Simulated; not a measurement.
Rocksalt MgS (R-3m under the stress), PBEsol with spin-orbit coupling, rigid bands run with an electronic-structure code: Condition of this run: uniaxial stress along [111] of 1 GPa (compression positive) (the target of the relaxation). band gap 2.66 eV, N_c = 1.71e19 cm⁻³ and N_v = 4.18e19 cm⁻³ at 300 K, conductivity masses of 0.354 mₑ (electrons) and 0.929 mₑ (holes), both averaged over directions; under this stress holes are much lighter along [111] than across it. Take k_BT = 0.02585 eV.

### Question
What thermal injection velocity √(2k_BT/πm) limits a ballistic channel?

### Answer
9.04e6 cm/s for electrons and 5.58e6 cm/s for holes, a ratio of √(m_h/m_e) = 1.62, for dilute carriers.

### Question
Find the intrinsic carrier density and the intrinsic Fermi level.

### Answer
n_i = √(N_c N_v) exp(−E_g/2k_BT) = 2.67e19 × exp(−51.45) = 1.2e-3 cm⁻³. The level lies (k_BT/2) ln(N_v/N_c) = 12 meV from mid-gap (positive towards the conduction band). Each 0.1 eV added to the gap lowers n_i by a factor of 6.9.

### Question
A film of it is 5 nm thick. Estimate the confinement energies in an infinite well.

### Answer
ħ²π²/(2m t²) = 0.376 eV·nm²/(m/mₑ × t²) gives 42.5 meV for electrons and 16.2 meV for holes, so the gap would widen to about 2.72 eV. Finite barriers and nonparabolic bands lower this, and with several valleys or bands the heaviest mass along the normal sets the lowest level, not this average.

Rigid, parabolic bands with the computed gap, which PBEsol underestimates, so the real n_i is far lower; masses take one relaxation time for all states.
